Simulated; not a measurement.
**A computed series for InPd: thickness series**

Base system: InPd in the CsCl type structure (space group Pm-3m, No. 221; a = 3.305 Å). Axes: x, y, z lie along the cube axes.

Free-standing slabs (2 atom(s) a layer) normal to [110] with 15 Å of vacuum; in-plane cell held at bulk.

Method: PBE, PAW, cutoff 420 eV, without spin-orbit coupling.

Notes on the quantities. excess energy per area of both faces: slab less bulk energy over the cell's area: twice a surface energy; uncertain by up to 0.1 J/m²; layer's space group: with vacuum.

| variant | excess energy per area of both faces | layer's space group | thickness between the outermost nuclei | shortest interatomic distance |
|---|---|---|---|---|
| base | – | – | – | 286.2 pm |
| 1 layer | – | Pmmm (No. 47) | – | 286.2 pm |
| 2 layers | 1.49 J/m² | Pmma (No. 51) | 2.55 Å | 284.8 pm |
| 3 layers | 1.5 J/m² | Pmmm (No. 47) | 4.97 Å | 275.3 pm |
| 4 layers | 1.4 J/m² | Pmma (No. 51) | 7.27 Å | ? |
| 5 layers | 1.4 J/m² | Pmmm (No. 47) | 9.65 Å | 275.9 pm |
| 6 layers | 1.4 J/m² | Pmma (No. 51) | 11.99 Å | 275.3 pm |
| 7 layers | 1.4 J/m² | Pmmm (No. 47) | 14.33 Å | 275.2 pm |

### Question
Fill in the withheld entries from the trend.

### Answer

- 4 layers, shortest interatomic distance: 274.3 pm

Slab and bulk use different k-meshes, which limits the precision of the excess energy. No phonon test of stability was made. All final runs are without spin polarisation.
